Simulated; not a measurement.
An input (r2SCAN (PAW; 500 eV plane waves; no SOC)):

Input:
```yaml
crystal:
  lattice:
    - [0, 2.8382104615, 2.8382104615]
    - [2.8382104615, 0, 2.8382104615]
    - [2.8382104615, 2.8382104615, 0]
  atoms:
    - { symbol: Pb, position: [0, 0, 0] }
    - { symbol: Se, position: [0.5, 0.5, 0.5] }
basis: { ecutwfc: 500, ecutrho_ratio: 4, xc_grid: 4, fft_grid_basis: typed }
kpoints: { mp_grid: { grid: [9, 9, 9] } }
hamiltonian:
  xc: r2scan
  dispersion: none
  pseudopotentials: { kind: paw }
scf: { occupations: { method: fermi_dirac, width: 0.05 } }
relax: { f_tol: 0.01, max_steps: 60, cell: { stress_tol: 0.02, p_target: 30 } }
output: { forces: true, stress: true }
checkpoint: { write: state.ck, write_every: 1000 }
```

### Question
Which symmetry and how many k-points will the program report, and about how many plane waves at Γ?

### Answer
Space group Fm-3m (ITA 225) with 48 operations, k-points 35 of 729, and 1211 plane waves at Γ.

### Question
And the cubic lattice constant after relaxation?

### Answer
5.582 Å.

Load acts through the strain it causes; cell and atoms are relaxed under it. No phonon test of stability was made. No other phases were tried under pressure. The cell was made from PbSe in the rock salt structure (space group Fm-3m, No. 225) by this change: pressure 30 GPa.
